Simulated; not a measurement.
Surface energy of the (310) surface of fcc La in its 1x1 cell, outermost plane spacing 0.84 Å in the ideal cut, worked from total energies, which count from the potentials' own zero.

These are PBE (plane waves to 420 eV, PAW) values and carry that method's errors.

Model: 13-atom slab, 10.0 Å thick at the start (thin: gaps and levels are the slab's own), 7x5x1 mesh, Fermi-Dirac 0.1 eV, dipole correction, all atoms relaxed; start symmetry kept, larger cells not searched; no spin, no spin-orbit, no U.

```tsv
quantity	value
slab, La13	-81246.6345 eV
bulk cell, La, on the slab's in-plane mesh	-6250.0916 eV
area of one face	44.166 Å²
```

What surface energy follows, as the mean over the slab's two faces?

the slab holds N = 13 bulk cells, so E(slab) − N·E(bulk) = 4.557 eV. Divided by 2A = 88.33 Å² this is 51.6 meV/Å², and with 1 eV/Å² = 16.02 J/m², γ = 0.83 J/m².
